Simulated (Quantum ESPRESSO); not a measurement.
**Input and output of a self-consistent single point for AlAs (F-43m, 2 atoms in the cell) (Quantum ESPRESSO)**

Method: PBE, PSlibrary PAW (PBE) pseudopotentials (plane waves; Quantum ESPRESSO 7.5).

Input:

```fortran
&control
  calculation = 'scf'
  prefix = 'alas'
  outdir = './work'
  pseudo_dir = './'
  tprnfor = .true.
  tstress = .true.
/
&system
  ibrav = 0
  celldm(1) = 7.56310797
  nat = 2
  ntyp = 2
  ecutwfc = 35
  ecutrho = 210
  occupations = 'smearing'
  smearing = 'fermi-dirac'
  degauss = 0.0036749
/
&electrons
  conv_thr = 1.0d-10
/
ATOMIC_SPECIES
Al    26.9815  Al.pbe-n-kjpaw_psl.1.0.0.UPF
As    74.9216  As.pbe-n-kjpaw_psl.1.0.0.UPF
CELL_PARAMETERS alat
   0.00000000     0.70710678     0.70710678
   0.70710678     0.00000000     0.70710678
   0.70710678     0.70710678     0.00000000
ATOMIC_POSITIONS crystal
Al    0.00000000    0.00000000    0.00000000
As    0.25000000    0.25000000    0.25000000
K_POINTS automatic
8 8 8  0 0 0
```

Log, with long lists cut:

```
     file Al.pbe-n-kjpaw_psl.1.0.0.UPF: wavefunction(s)  3S 3P renormalized
     Message from routine setup:
     using ibrav=0 with symmetry is DISCOURAGED, use correct ibrav instead
     G-vector sticks info
     --------------------
     sticks:   dense  smooth     PW     G-vecs:    dense   smooth      PW
     Sum         835     559    169                15665     8609    1471

     bravais-lattice index     =            0
     lattice parameter (alat)  =       7.5631  a.u.
     unit-cell volume          =     305.9045 (a.u.)^3
     number of atoms/cell      =            2
     number of atomic types    =            2
     number of electrons       =         8.00
     number of Kohn-Sham states=            8
     kinetic-energy cutoff     =      35.0000  Ry
     charge density cutoff     =     210.0000  Ry
     scf convergence threshold =      1.0E-10
     mixing beta               =       0.7000
     number of iterations used =            8  plain     mixing
     Exchange-correlation= SLA  PW   PBX  PBC
                           (   1   4   3   4   0   0   0)

     crystal axes: (cart. coord. in units of alat)
               a(1) = (   0.000000   0.707107   0.707107 )
               a(2) = (   0.707107   0.000000   0.707107 )
               a(3) = (   0.707107   0.707107   0.000000 )

     reciprocal axes: (cart. coord. in units 2 pi/alat)
               b(1) = ( -0.707107  0.707107  0.707107 )
               b(2) = (  0.707107 -0.707107  0.707107 )
               b(3) = (  0.707107  0.707107 -0.707107 )

     ./Al.pbe-n-kjpaw_psl.1.0.0.UPF
     Pseudo is Projector augmented-wave + core cor, Zval =  3.0
     Shape of augmentation charge: PSQ
     Using radial grid of 1135 points,  6 beta functions with:
     Q(r) pseudized with 0 coefficients

     ./As.pbe-n-kjpaw_psl.1.0.0.UPF
     Pseudo is Projector augmented-wave + core cor, Zval =  5.0
     Shape of augmentation charge: PSQ
     Using radial grid of 1209 points,  4 beta functions with:
     Q(r) pseudized with 0 coefficients

     atomic species   valence    mass     pseudopotential
     Al                3.00    26.98150     Al( 1.00)
     As                5.00    74.92160     As( 1.00)

     24 Sym. Ops. (no inversion) found

   Cartesian axes

     site n.     atom                  positions (alat units)
         1        Al     tau(   1) = (   0.0000000   0.0000000   0.0000000  )
         2        As     tau(   2) = (   0.3535534   0.3535534   0.3535534  )

     number of k points=    29  Fermi-Dirac smearing, width (Ry)=  0.0037
                       cart. coord. in units 2pi/alat
        k(    1) = (   0.0000000   0.0000000   0.0000000), wk =   0.0039062
        k(    2) = (   0.0883883   0.0883883  -0.0883883), wk =   0.0312500
        k(    3) = (   0.1767767   0.1767767  -0.1767767), wk =   0.0312500
   [... 26 lines left out ...]

     Dense  grid:    15665 G-vectors     FFT dimensions: (  36,  36,  36)

     Smooth grid:     8609 G-vectors     FFT dimensions: (  30,  30,  30)

     Initial potential from superposition of free atoms

     starting charge       7.9975, renormalised to       8.0000

     Self-consistent Calculation

     iteration #  1     ecut=    35.00 Ry     beta= 0.70
     Davidson diagonalization with overlap
     ethr =  1.00E-02,  avg # of iterations =  4.1

     Threshold (ethr) on eigenvalues was too large:
     Diagonalizing with lowered threshold

     Davidson diagonalization with overlap
     ethr =  8.00E-04,  avg # of iterations =  1.1

     total energy              =    -215.55344458 Ry
     estimated scf accuracy    <       0.06450104 Ry

     iteration #  2     ecut=    35.00 Ry     beta= 0.70
     Davidson diagonalization with overlap
     ethr =  8.06E-04,  avg # of iterations =  2.0

     total energy              =    -215.56332868 Ry
     estimated scf accuracy    <       0.00706644 Ry

     iteration #  3     ecut=    35.00 Ry     beta= 0.70
     Davidson diagonalization with overlap
     ethr =  8.83E-05,  avg # of iterations =  2.9

     total energy              =    -215.56476265 Ry
     estimated scf accuracy    <       0.00046509 Ry

   [... 3 blocks of this kind left out ...]

     iteration #  7     ecut=    35.00 Ry     beta= 0.70
     Davidson diagonalization with overlap
     ethr =  9.55E-12,  avg # of iterations =  3.1

     total energy              =    -215.56479988 Ry
     estimated scf accuracy    <          1.3E-10 Ry

     iteration #  8     ecut=    35.00 Ry     beta= 0.70
     Davidson diagonalization with overlap
     ethr =  1.65E-12,  avg # of iterations =  2.0

     End of self-consistent calculation

          k = 0.0000 0.0000 0.0000 (  1067 PWs)   bands (ev):

    -6.9862   4.8801   4.8801   4.8801   6.9511   9.1712   9.1712   9.1712

          k = 0.0884 0.0884-0.0884 (  1064 PWs)   bands (ev):

    -6.8332   3.4543   4.7189   4.7189   7.6898   9.4567   9.4567   9.5878

   [... 27 blocks of this kind left out ...]

     the Fermi energy is     5.5996 ev

!    total energy              =    -215.56479988 Ry
     estimated scf accuracy    <          1.0E-11 Ry
     smearing contrib. (-TS)   =      -0.00000000 Ry
     internal energy E=F+TS    =    -215.56479988 Ry

     The total energy is F=E-TS. E is the sum of the following terms:
     one-electron contribution =       4.53991926 Ry
     hartree contribution      =       1.61244160 Ry
     xc contribution           =     -14.12003252 Ry
     ewald contribution        =     -16.82366455 Ry
     one-center paw contrib.   =    -190.77346368 Ry

     convergence has been achieved in   8 iterations

     Forces acting on atoms (cartesian axes, Ry/au):

     atom    1 type  1   force =     0.00000000    0.00000000    0.00000000
     atom    2 type  2   force =     0.00000000    0.00000000    0.00000000

     Total force =     0.000000     Total SCF correction =     0.000000

          total   stress  (Ry/bohr**3)                   (kbar)     P=       27.80
   0.00018897  -0.00000000  -0.00000000           27.80       -0.00       -0.00
  -0.00000000   0.00018897  -0.00000000           -0.00       27.80       -0.00
  -0.00000000  -0.00000000   0.00018897           -0.00       -0.00       27.80

   JOB DONE.
```

The run converged in 8 iterations.

The starting cell has typed, rounded lattice constants, without a prior relaxation at this level.
